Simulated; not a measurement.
## A computed series for TiPbO3: pressure series

Consider TiPbO3 in the cubic perovskite structure (space group Pm-3m, No. 221; a = 3.935 Å).

Cell and atoms are relaxed at each pressure.

Method: Kohn–Sham DFT with the r2SCAN functional, run with PAW and 500 eV plane waves, spin-orbit coupling left out.

Candidates:
(a) 30 GPa
(b) 18 GPa
(c) 9 GPa
(d) −1 GPa

Base values:

- Band gap: 1.92 eV

Task: Order them by band gap, highest first.

Result: (d) −1 GPa (1.93 eV), (c) 9 GPa (1.86 eV), (b) 18 GPa (1.79 eV), (a) 30 GPa (1.70 eV)

With Pb present, leaving out spin-orbit coupling can shift gaps and masses markedly. Relaxations keep the symmetry of their start, so a distortion to a lower symmetry or another phase is not found. The cell may lie outside the range where this phase exists. No spin polarisation for TiPbO3.
